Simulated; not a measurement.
**A computed series for TlBiS2: response to strain**

The reference is TlBiS₂ (space group R-3m, No. 166; a = 4.085 Å, c = 21.696 Å (hexagonal axes)). Axes: x lies along a and z along c of the hexagonal cell.

Strains are applied to the cell and any free atomic positions relax; under biaxial strain the out-of-plane vector relaxes too.

Calculations: unnamed code, PBEsol, PAW, cutoff 420 eV, without spin-orbit coupling.

Computed cases, in order: biaxial strain −3.00 %, plane normal [001], relaxed out of plane; biaxial strain −2.40 %, plane normal [001], relaxed out of plane; biaxial strain −1.20 %, plane normal [001], relaxed out of plane; biaxial strain −0.60 %, plane normal [001], relaxed out of plane; the unstrained base.

Q: Between which two neighbouring cases does the band gap open or close?

A: Between biaxial strain −2.40 %, plane normal [001], relaxed out of plane (zero) and biaxial strain −1.20 %, plane normal [001], relaxed out of plane (0.14 eV). The whole series: biaxial strain −3.00 %, plane normal [001], relaxed out of plane: zero; biaxial strain −2.40 %, plane normal [001], relaxed out of plane: zero; biaxial strain −1.20 %, plane normal [001], relaxed out of plane: 0.14 eV; biaxial strain −0.60 %, plane normal [001], relaxed out of plane: 0.19 eV; the unstrained base: 0.15 eV.

The mesh was chosen for an insulator and is coarse for the gapless case. With Bi and Tl present, leaving out spin-orbit coupling can change the band edges. Stability against distortions was not tested. All final runs are without spin polarisation. A zero or small gap of TlBiS2 can be the functional's error rather than a property of the material.
